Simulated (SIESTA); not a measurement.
Troubleshooting SIESTA: a failed run on FeH (Fm-3m, 2 atoms in the cell). The aim is a self-consistent single point with DFT, GGA PBEsol, numerical atomic orbitals DZP, PseudoDojo PBEsol standard norm-conserving potentials (rewritten from UPF to PSML).

Cell that was meant: a = 2.6822 Å, b = 2.6822 Å, c = 2.6822 Å, α = 60.00°, β = 60.00°, γ = 60.00°.

Part of the input:

```
  2 +0.00
%endblock DM.InitSpin

MaxSCFIterations             3
SCF.MustConverge             false
SCF.Mixer.Method             Broyden
SCF.Mixer.Weight             0.1
SCF.Mixer.History            6
```

Output (repeated stretches shortened):

```
        iscf     Eharris(eV)        E_KS(eV)     FreeEng(eV)     dDmax    Ef(eV) dHmax(eV)
   scf:    1    -3403.172528    -3418.073186    -3418.102992  0.622380 -1.776811 13.103441
     spin moment: {S} , |S| = {        0.0        0.0    2.68916 }     2.68916
   scf:    2    -3421.916043    -3420.124100    -3420.155429  0.077473 -2.499711  9.132910
     spin moment: {S} , |S| = {        0.0        0.0    2.66952 }     2.66952
   scf:    3    -3422.558963    -3422.007026    -3422.043792  0.167970 -4.148195  0.650140
     spin moment: {S} , |S| = {        0.0        0.0    2.53338 }     2.53338
SCF_NOT_CONV: SCF did not converge  in maximum number of steps.
SCF_NOT_CONV: SCF did not converge  in maximum number of steps.
Geom step, scf iteration, dDmax, dHmax:    0     3      0.167970     0.047784
Geom step, scf iteration, dDmax, dHmax:    0     3      0.167970     0.047784

Using DM_out to compute the final energy and forces

   [... lines left out ...]
siesta: FreeEng =     -3422.043792
siesta: Cell volume =         13.643840 Ang**3
siesta:         -63.94397726        -63.94397726  kBar
   [... lines left out ...]

mulliken: Spin DOWN

Species: Fe
Atom  Qatom  Qorb
               3s      4s      4s      3py     3pz     3px     4py     4pz
               4px     3dxy    3dyz    3dz2    3dxz    3dx2-y2 3dxy    3dyz
               3dz2    3dxz    3dx2-y2
   1  6.442   0.977   0.191  -0.045   0.998   0.998   0.998   0.137   0.137
              0.137   0.537   0.537   0.345   0.537   0.345  -0.092  -0.092

             -0.057  -0.092  -0.057

Species: H
Atom  Qatom  Qorb
               1s      1s      2Ppy    2Ppz    2Ppx
   2  0.791   0.483   0.146   0.054   0.054   0.054

mulliken: Qtot =        7.233

Mulliken Atomic Populations:
Atom #   charge [q] valence [e]      Sz [e]  Species
     1     0.465866   15.534134    2.649917  Fe
     2    -0.465866    1.465866   -0.116540  H
 Total     0.000000                2.533376
```

Task: What caused this, and what should be changed?

Result: The fault is an iteration limit that is too low, with the stop on failure switched off. The program then goes on with a density that is not self-consistent. To fix it, raise the limit and let the run stop on failure. The run ended unconverged after 3 iterations.

An input that runs soundly differs in these lines (not the only fix; some lines may just follow from the change or write a value another way):
```diff
-MaxSCFIterations             3
-SCF.MustConverge             false
+MaxSCFIterations             150
```

With that input, the run converged in 26 iterations: free energy E − TS -3422.1036 eV; Fermi level (on the code's own zero) -4.44 eV; pressure -14.14 GPa; size of the cell's spin moment 2.20 μB; site moments (μB, in the program's spheres or projections) Fe 2.30, H -0.10 (DFT, GGA PBEsol, numerical atomic orbitals DZP, PseudoDojo PBEsol standard norm-conserving potentials (rewritten from UPF to PSML)).

On the sound input: the starting cell comes from a database of computed structures (which also holds hypothetical and non-ambient phases and stackings), without a prior relaxation at this level. With one magnetic atom in the cell only a parallel order is possible. Values carry the incompleteness of an atom-centred basis. With a pressure of about -14 GPa the cell is away from its equilibrium volume at this level.
